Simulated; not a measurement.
A calculation on α-phase Li3N returned lattice constant a 3.601 Å, lattice parameter c 3.845 Å, equilibrium volume per atom 10.79 Å³/atom.

For reference: lattice parameter c 3.866 Å (measured, temperature not stated, not corrected to a static lattice; as tabulated in "Time-of-flight neutron diffraction study of Li3N at high temperature  Sample …).

**Question.** Which level of theory produced these numbers?
A. PBE-D3(BJ)
B. r²SCAN-D4
C. rVV10
D. LDA

**Answer.** B, r²SCAN-D4

The others give: LDA 3.543 Å, 3.786 Å, 10.29 Å³/atom; PBE-D3(BJ) 3.555 Å, 3.776 Å, 10.33 Å³/atom; rVV10 3.629 Å, 3.856 Å, 10.99 Å³/atom.

Unless a cell is named, each level is at its own relaxed cell (LDA 10.29, PBE-D3(BJ) 10.33, r²SCAN-D4 10.79, rVV10 10.99 Å³/atom).

The program's density-functional and Hartree–Fock values are scalar-relativistic unless marked +SOC, with PAW data made under PBE.
